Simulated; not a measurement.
SnC (R3m), PBE with spin-orbit coupling, rigid bands run with an electronic-structure code: Condition of this run: biaxial stress in (111) of 5 GPa (compression positive) (the target of the relaxation). band gap 0.85 eV, N_c = 7.87e17 cm⁻³ and N_v = 2.12e19 cm⁻³ at 300 K, direction-averaged conductivity masses of 0.107 mₑ (electrons) and 0.536 mₑ (holes). Take k_BT = 0.02585 eV.

Question: Find the intrinsic carrier density and the intrinsic Fermi level.

Answer: n_i = √(N_c N_v) exp(−E_g/2k_BT) = 4.08e18 × exp(−16.44) = 3.0e11 cm⁻³. The level lies (k_BT/2) ln(N_v/N_c) = 43 meV from mid-gap (positive towards the conduction band). Each 0.1 eV added to the gap lowers n_i by a factor of 6.9.

Question: What thermal injection velocity √(2k_BT/πm) limits a ballistic channel?

Answer: 1.64e7 cm/s for electrons and 7.35e6 cm/s for holes, a ratio of √(m_h/m_e) = 2.24, for dilute carriers and the direction-averaged masses. Under this stress the hole mass depends strongly on direction, so a real channel's hole velocity depends on its orientation.

Question: What built-in voltage has an abrupt junction with N_A = 1e16 and N_D = 1e17 cm⁻³, all dopants ionised?

Answer: V_bi = E_g/e − (k_BT/e) ln(N_c N_v/(N_A N_D)) = 0.85 − 0.02585 × 9.72 = 0.60 V. It follows the computed gap one for one.

Rigid, parabolic bands with the computed gap; masses take one relaxation time for all states. Geometry: cell and atoms relaxed with PBEsol.

Computed structure with no diffraction record at hand here (it may be known, metastable or hypothetical): SnC (R3m), which is zincblende distorted by the stress.
